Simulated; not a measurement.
Input:

Host crystal: rutile TiO2, with a band gap (PBE, scalar-relativistic without spin-orbit coupling).

End structure of CO on the 1x1 (110) surface of rutile TiO2 (cut with top plane O), one in a 2x1 cell, started at the site 'top O':

```yaml
crystal:
  lattice:
    - [5.92763, 0.00000, 0.00000]
    - [0.00000, 6.56689, 0.00000]
    - [0.00000, 0.00000, 31.50000]
  atoms:
    - { symbol: O, position: [0.00000, 0.00000, 0.29869] }
    - { symbol: O, position: [0.50000, 0.00000, 0.29869] }
    - { symbol: O, position: [0.25000, 0.68846, 0.33664] }
    - { symbol: O, position: [0.75000, 0.68846, 0.33664] }
    - { symbol: O, position: [0.25000, 0.31154, 0.33664] }
    - { symbol: O, position: [0.75000, 0.31154, 0.33664] }
    - { symbol: Ti, position: [0.00000, 0.50000, 0.34831] }
    - { symbol: Ti, position: [0.50000, 0.50000, 0.34831] }
    - { symbol: Ti, position: [0.25000, 0.00000, 0.33246] }
    - { symbol: Ti, position: [0.75000, 0.00000, 0.33246] }
    - { symbol: O, position: [0.00000, 0.00000, 0.38055] }
    - { symbol: O, position: [0.50000, 0.00000, 0.38055] }
    - { symbol: O, position: [0.00000, 0.50000, 0.40535] }
    - { symbol: O, position: [0.50000, 0.50000, 0.40535] }
    - { symbol: O, position: [0.25000, 0.19592, 0.44574] }
    - { symbol: O, position: [0.75000, 0.19592, 0.44574] }
    - { symbol: O, position: [0.25000, 0.80408, 0.44574] }
    - { symbol: O, position: [0.75000, 0.80408, 0.44574] }
    - { symbol: Ti, position: [0.00000, 0.00000, 0.43812] }
    - { symbol: Ti, position: [0.50000, 0.00000, 0.43812] }
    - { symbol: Ti, position: [0.25000, 0.50000, 0.45163] }
    - { symbol: Ti, position: [0.75000, 0.50000, 0.45163] }
    - { symbol: O, position: [0.00000, 0.50000, 0.48751] }
    - { symbol: O, position: [0.50000, 0.50000, 0.48751] }
    - { symbol: O, position: [0.00000, 0.00000, 0.51248] }
    - { symbol: O, position: [0.50000, 0.00000, 0.51249] }
    - { symbol: O, position: [0.24998, 0.69592, 0.55429] }
    - { symbol: O, position: [0.75002, 0.69592, 0.55429] }
    - { symbol: O, position: [0.24998, 0.30408, 0.55429] }
    - { symbol: O, position: [0.75002, 0.30408, 0.55429] }
    - { symbol: Ti, position: [0.00000, 0.50000, 0.56192] }
    - { symbol: Ti, position: [0.50000, 0.50000, 0.56191] }
    - { symbol: Ti, position: [0.24999, 0.00000, 0.54836] }
    - { symbol: Ti, position: [0.75001, 0.00000, 0.54836] }
    - { symbol: O, position: [0.00000, 0.00000, 0.59466] }
    - { symbol: O, position: [0.50000, 0.00000, 0.59465] }
    - { symbol: O, position: [0.00000, 0.50000, 0.61948] }
    - { symbol: O, position: [0.50000, 0.50000, 0.61946] }
    - { symbol: O, position: [0.25001, 0.18846, 0.66336] }
    - { symbol: O, position: [0.74999, 0.18846, 0.66336] }
    - { symbol: O, position: [0.25001, 0.81154, 0.66336] }
    - { symbol: O, position: [0.74999, 0.81154, 0.66336] }
    - { symbol: Ti, position: [0.00000, 0.00000, 0.65169] }
    - { symbol: Ti, position: [0.50000, 0.00000, 0.65168] }
    - { symbol: Ti, position: [0.24998, 0.50000, 0.66758] }
    - { symbol: Ti, position: [0.75002, 0.50000, 0.66758] }
    - { symbol: O, position: [0.00000, 0.50000, 0.70132] }
    - { symbol: O, position: [0.50000, 0.50000, 0.70134] }
    - { symbol: C, position: [0.00000, 0.50000, 0.83863] }
    - { symbol: O, position: [0.00000, 0.50000, 0.87467] }
```

Slab: 48 atoms (50 with the CO), 12.7 Å thick at the start under the adsorbate; k 4x3x1, smearing 0.01 eV, dipole-corrected; 24 atoms held, the rest relaxed; symmetry of the start imposed; no spin, no spin-orbit, no U, no dispersion correction. At the end no host atom lies within bonding distance. In PBE this state lies 0.05 eV over the lowest of the starts that converged ('over O at depth 1.2 Å').

A negative adsorption energy means that the adsorbate is more stable on the surface than in its reference.

### Question
Predict the adsorption energy against CO(g) from PBE.

### Answer
0.004 eV

### Question
What change of the step from the bottom to the top vacuum level, against the clean slab does PBE give?

### Answer
-0.17 eV
